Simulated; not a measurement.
A structure of (SrO)8/(BaO)4 rock salt (110) superlattice on SrO off equilibrium:

```
CELL_PARAMETERS angstrom
      3.67359     0.00000     0.00000
      0.00000     5.19525     0.00000
      0.00000     0.00000    23.02637
ATOMIC_POSITIONS crystal
  Sr 0.00000 0.00000 0.00000
  O  0.00000 0.50000 0.00000
  Sr 0.50000 0.50000 0.07977
  O  0.50000 0.00000 0.07977
  Sr 0.00000 0.00000 0.15954
  O  0.00000 0.50000 0.15954
  Sr 0.50000 0.50000 0.23931
  O  0.50000 0.00000 0.23931
  Sr 0.00000 0.00000 0.31908
  O  0.00000 0.50000 0.31908
  Sr 0.50000 0.50000 0.39885
  O  0.50000 0.00000 0.39885
  Sr 0.00000 0.00000 0.47862
  O  0.00000 0.50000 0.47862
  Sr 0.50000 0.50000 0.55838
  O  0.50000 0.00000 0.55838
  Ba 0.00000 0.00000 0.64350
  O  0.00000 0.50000 0.64350
  Ba 0.50000 0.50000 0.73396
  O  0.50000 0.00000 0.73396
  Ba 0.00000 0.00000 0.82442
  O  0.00000 0.50000 0.82442
  Ba 0.50000 0.50000 0.91488
  O  0.50000 0.00000 0.91488
```

The numbers are results of PBE (plane waves to 420 eV, PAW), not measurements. Spin–orbit coupling is left out. Its k-point mesh 7×5×1, Fermi–Dirac width 0.01 eV.

Question: What forces act on the atoms (eV/Å, in the order given), and what is the pressure?

Answer: 
```json
[
 {"atom": "Sr1", "Fx": "0.000", "Fy": "0.000", "Fz": "-0.282"},
 {"atom": "O2", "Fx": "0.000", "Fy": "0.000", "Fz": "0.452"},
 {"atom": "Sr3", "Fx": "0.000", "Fy": "0.000", "Fz": "-0.045"},
 {"atom": "O4", "Fx": "0.000", "Fy": "0.000", "Fz": "-0.087"},
 {"atom": "Sr5", "Fx": "0.000", "Fy": "0.000", "Fz": "0.013"},
 {"atom": "O6", "Fx": "0.000", "Fy": "0.000", "Fz": "0.023"},
 {"atom": "Sr7", "Fx": "0.000", "Fy": "0.000", "Fz": "-0.004"},
 {"atom": "O8", "Fx": "0.000", "Fy": "0.000", "Fz": "-0.009"},
 {"atom": "Sr9", "Fx": "0.000", "Fy": "0.000", "Fz": "0.004"},
 {"atom": "O10", "Fx": "0.000", "Fy": "0.000", "Fz": "0.009"},
 {"atom": "Sr11", "Fx": "0.000", "Fy": "0.000", "Fz": "-0.013"},
 {"atom": "O12", "Fx": "0.000", "Fy": "0.000", "Fz": "-0.023"},
 {"atom": "Sr13", "Fx": "0.000", "Fy": "0.000", "Fz": "0.045"},
 {"atom": "O14", "Fx": "0.000", "Fy": "0.000", "Fz": "0.087"},
 {"atom": "Sr15", "Fx": "0.000", "Fy": "0.000", "Fz": "0.282"},
 {"atom": "O16", "Fx": "0.000", "Fy": "0.000", "Fz": "-0.452"},
 {"atom": "Ba17", "Fx": "0.000", "Fy": "0.000", "Fz": "0.295"},
 {"atom": "O18", "Fx": "0.000", "Fy": "0.000", "Fz": "-0.441"},
 {"atom": "Ba19", "Fx": "0.000", "Fy": "0.000", "Fz": "0.035"},
 {"atom": "O20", "Fx": "0.000", "Fy": "0.000", "Fz": "0.117"},
 {"atom": "Ba21", "Fx": "0.000", "Fy": "0.000", "Fz": "-0.035"},
 {"atom": "O22", "Fx": "0.000", "Fy": "0.000", "Fz": "-0.117"},
 {"atom": "Ba23", "Fx": "0.000", "Fy": "0.000", "Fz": "-0.295"},
 {"atom": "O24", "Fx": "0.000", "Fy": "0.000", "Fz": "0.441"}
]
```

Pressure: 2.71 GPa.
